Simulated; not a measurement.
Starting structure for Ru on the 1x1 (0001) surface of corundum (cut with top plane Al), one in a 1x1 cell, started at the site 'top O'.

Host crystal: corundum, with a band gap (PBE, scalar-relativistic without spin-orbit coupling).

```
CELL_PARAMETERS angstrom
      4.80875     0.00000     0.00000
     -2.40438     4.16450     0.00000
      0.00000     0.00000    27.50000
ATOMIC_POSITIONS crystal
  Al 0.66667 0.33333 0.37743
  O  0.65631 0.68187 0.38078
  O  0.31813 0.97443 0.38078
  O  0.02557 0.34369 0.38078
  Al 0.00000 0.00000 0.41229
  Al 0.33333 0.66667 0.42276
  O  0.31288 0.31024 0.45957
  O  0.99736 0.68712 0.45957
  O  0.68976 0.00264 0.45957
  Al 0.66667 0.33333 0.49258
  Al 0.00000 0.00000 0.50742
  O  0.97691 0.33070 0.54043
  O  0.66930 0.64621 0.54043
  O  0.35379 0.02309 0.54043
  Al 0.33333 0.66667 0.57724
  Al 0.66667 0.33333 0.58771
  O  0.64110 0.98964 0.61922
  O  0.34854 0.35890 0.61922
  O  0.01036 0.65146 0.61922
  Al 0.00000 0.00000 0.62257
  Ru 0.64110 0.98964 0.70111
```

Method: PBE (plane waves to 420 eV, PAW).

Set-up: 21 atoms, 6.7 Å thick at the start under the adsorbate (thin: gaps and levels are the slab's own); mesh 6x6x1; 0.01 eV smearing; dipole correction on; 9 atoms held, the rest relaxed; no symmetry held; spin-polarised, no spin-orbit, no U, no dispersion correction. Held atoms (counted from 1): 1, 2, 3, 4, 5, 6, 7, 8, 9.

**Question.** Which atoms move most when this structure relaxes, how far, and what energy is gained?

**Answer.** the energy falls by 1.17 eV. The run ends with a moment of 2.4 μB a cell, a value that depends on the mesh. At the end it is bonded to 4 Al + 3 O. In PBE it is, or lies within 0.03 eV of, the lowest of the starts that converged. Moves over a fifth of the largest (Å, atoms counted from 1):

```json
[
 {"atom": "Ru21", "Δx": "-0.70", "Δy": "-1.29", "Δz": "-0.56"},
 {"atom": "Al20", "Δx": "0.01", "Δy": "0.00", "Δz": "0.63"}
]
```

Path of the relaxation:

| step | E − E_final (eV) | largest force component (eV/Å) |
|---|---|---|
| 1 | 1.168 | 2.244 |
| 3 | 0.500 | 0.828 |
| 5 | 0.332 | 0.250 |
| 7 | 0.182 | 0.286 |
| 8 | 0.107 | 0.310 |
| 10 | 0.033 | 0.251 |
| 13 | 0.001 | 0.069 |
| 16 | 0.000 | 0.007 |
